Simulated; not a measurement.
Starting structure for H2 on the (100) surface of germanium (2x1 monohydride; a constructed slab, bottom: dihydride, held), one in a cell of 66 Å², started at the site 'hollow H-H-H-H over Ge at depth 4.3 Å'.

```xyz
46
Lattice="8.1459 0.0000 0.0000 0.0000 8.1459 0.0000 0.0000 0.0000 31.5000" Properties=species:S:1:pos:R:3 pbc="T T T"
Ge     2.0365     0.0000    10.5506
Ge     2.0365     4.0729    10.5506
Ge     6.1094     0.0000    10.5506
Ge     6.1094     4.0729    10.5506
Ge     2.0365     2.0365    11.9906
Ge     2.0365     6.1094    11.9906
Ge     6.1094     2.0365    11.9906
Ge     6.1094     6.1094    11.9906
Ge    -0.0190     2.0365    13.4171
Ge    -0.0190     6.1094    13.4171
Ge     4.0920     2.0365    13.4171
Ge     4.0920     6.1094    13.4171
Ge    -0.0367     0.0000    14.8481
Ge    -0.0367     4.0729    14.8481
Ge     4.1096     0.0000    14.8481
Ge     4.1096     4.0729    14.8481
Ge     2.0365     0.0000    16.1882
Ge     2.0365     4.0729    16.1882
Ge     6.1094     0.0000    16.3753
Ge     6.1094     4.0729    16.3753
Ge     2.0365     2.0365    17.5704
Ge     2.0365     6.1094    17.5704
Ge     6.1094     2.0365    17.8529
Ge     6.1094     6.1094    17.8529
Ge     0.1234     2.0365    19.1560
Ge     0.1234     6.1094    19.1560
Ge     3.9496     2.0365    19.1560
Ge     3.9496     6.1094    19.1560
Ge     0.7734     0.0000    20.4184
Ge     0.7734     4.0729    20.4184
Ge     3.2995     0.0000    20.4184
Ge     3.2995     4.0729    20.4184
H      3.2426     0.0000     9.5455
H      3.2426     4.0729     9.5455
H      0.8304     0.0000     9.5455
H      0.8304     4.0729     9.5455
H      7.3155     0.0000     9.5455
H      7.3155     4.0729     9.5455
H      4.9033     0.0000     9.5455
H      4.9033     4.0729     9.5455
H      0.2488     0.0000    21.8827
H      0.2488     4.0729    21.8827
H      3.8241     0.0000    21.8827
H      3.8241     4.0729    21.8827
H      1.6565     2.0365    21.2027
H      2.4165     2.0365    21.2027
```

These are PBE with D3(BJ) dispersion (plane waves to 420 eV, PAW) values and carry that method's errors.

Model: 46-atom slab, 12.3 Å thick at the start with caps and adatoms under the adsorbate (thin: gaps and levels are the slab's own), 3x3x1 mesh, Fermi-Dirac 0.01 eV, dipole correction, 24 atoms held, the rest relaxed; symmetry of the start imposed; no spin, no spin-orbit, no U. Held atoms (counted from 1): 1, 2, 3, 4, 5, 6, 7, 8, 9, 10, 11, 12, 13, 14, 15, 16, 33, 34, 35, 36, 37, 38, 39, 40.

**Question.** Which atoms move most when this structure relaxes, how far, and what energy is gained?

**Answer.** the energy falls by 0.80 eV. At the end no host atom lies within bonding distance. In D3-corrected PBE it is, or lies within 0.03 eV of, the lowest of the starts that converged. Moves over a fifth of the largest (Å, atoms counted from 1):

```csv
atom,Δx,Δy,Δz
H45,0.00,0.00,1.97
H46,0.00,0.00,1.97
```

Path of the relaxation:

```json
[
 {"step": "1", "E − E_final (eV)": "0.798", "largest force component (eV/Å)": "0.515"},
 {"step": "3", "E − E_final (eV)": "0.358", "largest force component (eV/Å)": "0.299"},
 {"step": "4", "E − E_final (eV)": "0.237", "largest force component (eV/Å)": "0.230"},
 {"step": "6", "E − E_final (eV)": "0.095", "largest force component (eV/Å)": "0.120"},
 {"step": "8", "E − E_final (eV)": "0.027", "largest force component (eV/Å)": "0.051"},
 {"step": "10", "E − E_final (eV)": "0.011", "largest force component (eV/Å)": "0.029"},
 {"step": "11", "E − E_final (eV)": "0.003", "largest force component (eV/Å)": "0.028"},
 {"step": "14", "E − E_final (eV)": "0.000", "largest force component (eV/Å)": "0.006"}
]
```
